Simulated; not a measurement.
A structure of TiS2 on TiS2 (TiS2 octahedral (1T); facing S atop S, which symmetry holds and which is mostly a maximum against sliding) off equilibrium:

```
CELL_PARAMETERS angstrom
      3.37198     0.00000     0.00000
     -1.68599     2.92022     0.00000
      0.00000     0.00000    26.82000
ATOMIC_POSITIONS crystal
  S  0.66667 0.33333 0.33557
  Ti 0.00000 0.00000 0.38889
  S  0.33333 0.66667 0.44221
  S  0.33333 0.66667 0.55779
  Ti 0.66667 0.33333 0.61111
  S  0.00000 0.00000 0.66443
```

Calculation: PBE+D3(BJ) (plane waves to 420 eV, PAW). No spin–orbit coupling; the runs are not spin-polarised. Its k-point mesh 15×15×1, Fermi–Dirac width 0.05 eV. A dipole correction is on.

Q: What forces act on the atoms (eV/Å, in the order given)?

A: 
```json
[
 {"atom": "S1", "Fx": "0.000", "Fy": "0.000", "Fz": "-0.017"},
 {"atom": "Ti2", "Fx": "0.000", "Fy": "0.000", "Fz": "0.116"},
 {"atom": "S3", "Fx": "0.000", "Fy": "0.000", "Fz": "-0.201"},
 {"atom": "S4", "Fx": "0.000", "Fy": "0.000", "Fz": "0.201"},
 {"atom": "Ti5", "Fx": "0.000", "Fy": "0.000", "Fz": "-0.116"},
 {"atom": "S6", "Fx": "0.000", "Fy": "0.000", "Fz": "0.017"}
]
```
